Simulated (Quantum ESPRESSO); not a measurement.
Output of a Quantum ESPRESSO run (abridged):

```
     G-vector sticks info
     --------------------
     sticks:   dense  smooth     PW     G-vecs:    dense   smooth      PW
     Sum         595     595    199                 9841     9841    1807

     bravais-lattice index     =            2
     lattice parameter (alat)  =       7.6870  a.u.
     unit-cell volume          =     113.5540 (a.u.)^3
     number of atoms/cell      =            1
     number of atomic types    =            1
     number of electrons       =        19.00
     number of Kohn-Sham states=           14
     kinetic-energy cutoff     =      75.0000  Ry
     charge density cutoff     =     300.0000  Ry
     scf convergence threshold =      1.0E-10
     mixing beta               =       0.4000
     number of iterations used =            8  plain     mixing
     Exchange-correlation= PBESOL
                           (   1   4  10   8   0   0   0)

     crystal axes: (cart. coord. in units of alat)
               a(1) = (  -0.500000   0.000000   0.500000 )
               a(2) = (   0.000000   0.500000   0.500000 )
               a(3) = (  -0.500000   0.500000   0.000000 )

     reciprocal axes: (cart. coord. in units 2 pi/alat)
               b(1) = ( -1.000000 -1.000000  1.000000 )
               b(2) = (  1.000000  1.000000  1.000000 )
               b(3) = ( -1.000000  1.000000 -1.000000 )

     ./Au_ONCV_PBE-1.0.oncvpsp.upf
     Pseudo is Norm-conserving, Zval = 19.0
     Using radial grid of 1278 points,  8 beta functions with:

     atomic species   valence    mass     pseudopotential
     Au               19.00   196.96660     Au( 1.00)

     48 Sym. Ops., with inversion, found

     point group O_h (m-3m)
     there are 10 classes
   Cartesian axes

     site n.     atom                  positions (alat units)
         1        Au     tau(   1) = (   0.0000000   0.0000000   0.0000000  )

   Crystallographic axes

     site n.     atom                  positions (cryst. coord.)
         1        Au     tau(   1) = (  0.0000000  0.0000000  0.0000000  )

     number of k points=   104  Fermi-Dirac smearing, width (Ry)=  0.0073
                       cart. coord. in units 2pi/alat
        k(    1) = (   0.0000000   0.0000000   0.0000000), wk =   0.0007289
        k(    2) = (  -0.0714286   0.0714286  -0.0714286), wk =   0.0058309
        k(    3) = (  -0.1428571   0.1428571  -0.1428571), wk =   0.0058309
   [... 101 lines left out ...]

     Dense  grid:     9841 G-vectors     FFT dimensions: (  30,  30,  30)

     Initial potential from superposition of free atoms

     starting charge      18.9999, renormalised to      19.0000

     Self-consistent Calculation

     iteration #  1     ecut=    75.00 Ry     beta= 0.40
     Davidson diagonalization with overlap

---- Real-time Memory Report at c_bands before calling an iterative solver
            73 MiB given to the printing process from OS
            41 MiB allocation reported by mallinfo(arena+hblkhd)
------------------
     ethr =  1.00E-02,  avg # of iterations =  4.8

     Threshold (ethr) on eigenvalues was too large:
     Diagonalizing with lowered threshold

     Davidson diagonalization with overlap

---- Real-time Memory Report at c_bands before calling an iterative solver
            77 MiB given to the printing process from OS
            41 MiB allocation reported by mallinfo(arena+hblkhd)
------------------
     ethr =  4.87E-06,  avg # of iterations =  5.2

     total energy              =    -274.46816590 Ry
     estimated scf accuracy    <       0.00089027 Ry

     iteration #  2     ecut=    75.00 Ry     beta= 0.40
     Davidson diagonalization with overlap

---- Real-time Memory Report at c_bands before calling an iterative solver
            79 MiB given to the printing process from OS
            45 MiB allocation reported by mallinfo(arena+hblkhd)
------------------
     ethr =  4.69E-06,  avg # of iterations =  1.0

     total energy              =    -274.46820439 Ry
     estimated scf accuracy    <       0.00029037 Ry

     iteration #  3     ecut=    75.00 Ry     beta= 0.40
     Davidson diagonalization with overlap

---- Real-time Memory Report at c_bands before calling an iterative solver
            79 MiB given to the printing process from OS
            45 MiB allocation reported by mallinfo(arena+hblkhd)
------------------
     ethr =  1.53E-06,  avg # of iterations =  1.0

     total energy              =    -274.46821527 Ry
     estimated scf accuracy    <       0.00000838 Ry

   [... 2 blocks of this kind left out ...]

     iteration #  6     ecut=    75.00 Ry     beta= 0.40
     Davidson diagonalization with overlap

---- Real-time Memory Report at c_bands before calling an iterative solver
            79 MiB given to the printing process from OS
            46 MiB allocation reported by mallinfo(arena+hblkhd)
------------------
     ethr =  1.86E-11,  avg # of iterations =  2.9

     total energy              =    -274.46821555 Ry
     estimated scf accuracy    <          9.3E-10 Ry

     iteration #  7     ecut=    75.00 Ry     beta= 0.40
     Davidson diagonalization with overlap

---- Real-time Memory Report at c_bands before calling an iterative solver
            79 MiB given to the printing process from OS
            46 MiB allocation reported by mallinfo(arena+hblkhd)
------------------
     ethr =  4.90E-12,  avg # of iterations =  2.0

     End of self-consistent calculation

          k = 0.0000 0.0000 0.0000 (  1243 PWs)   bands (ev):

   -84.9072 -36.0113 -36.0113 -36.0113  10.7246  16.1112  16.1112  16.1112
    17.6880  17.6880  35.2101  39.2798  39.2798  39.2798

     occupation numbers
     1.0000   1.0000   1.0000   1.0000   1.0000   1.0000   1.0000   1.0000
     1.0000   1.0000   0.0000   0.0000   0.0000   0.0000

          k =-0.0714 0.0714-0.0714 (  1243 PWs)   bands (ev):

   -84.9066 -36.0229 -36.0131 -36.0131  10.9050  16.0506  16.1737  16.1737
    17.6595  17.6595  35.4254  38.1945  39.4994  39.4994

     occupation numbers
     1.0000   1.0000   1.0000   1.0000   1.0000   1.0000   1.0000   1.0000
     1.0000   1.0000   0.0000   0.0000   0.0000   0.0000

   [... 102 blocks of this kind left out ...]

     the Fermi energy is    20.8205 ev

!    total energy              =    -274.46821555 Ry
     estimated scf accuracy    <          1.1E-11 Ry
     smearing contrib. (-TS)   =      -0.00078261 Ry
     internal energy E=F+TS    =    -274.46743294 Ry

     The total energy is F=E-TS. E is the sum of the following terms:
     one-electron contribution =     -85.94538233 Ry
     hartree contribution      =      51.95451491 Ry
     xc contribution           =     -25.15908526 Ry
     ewald contribution        =    -215.31748026 Ry

     convergence has been achieved in   7 iterations

     Forces acting on atoms (cartesian axes, Ry/au):

     atom    1 type  1   force =     0.00000000    0.00000000    0.00000000

     Total force =     0.000000     Total SCF correction =     0.000000

          total   stress  (Ry/bohr**3)                   (kbar)     P=       11.96
   0.00008131  -0.00000000  -0.00000000           11.96       -0.00       -0.00
  -0.00000000   0.00008131   0.00000000           -0.00       11.96        0.00
  -0.00000000   0.00000000   0.00008131           -0.00        0.00       11.96

   JOB DONE.
```

Reconstruct the input of this run.

Other spellings and defaults could give the same log, and not every line can be read from it. The input that was run (DFT, PBEsol, plane waves, SSSP 1.1.2 precision (PBE) pseudopotentials):

```fortran
&control
 calculation = 'scf',
 prefix = 'run',
 outdir = './work',
 pseudo_dir = './',
 verbosity = 'high',
 tprnfor = .true.,
 tstress = .true.,
/
&system
 ibrav = 2,
 celldm(1) = 7.68695234,
 nat = 1,
 ntyp = 1,
 ecutwfc = 75,
 occupations = 'smearing',
 smearing = 'fermi-dirac',
 degauss = 0.0073499,
 input_dft = 'pbesol',
/
&electrons
 conv_thr = 1.0d-10,
 mixing_beta = 0.4,
/
ATOMIC_SPECIES
Au   196.9666  Au_ONCV_PBE-1.0.oncvpsp.upf
ATOMIC_POSITIONS crystal
Au    0.00000000    0.00000000    0.00000000
K_POINTS automatic
14 14 14  0 0 0
```

The starting cell has typed, rounded lattice constants, without a prior relaxation at this level. Its lattice was rescaled by up to half a per cent.
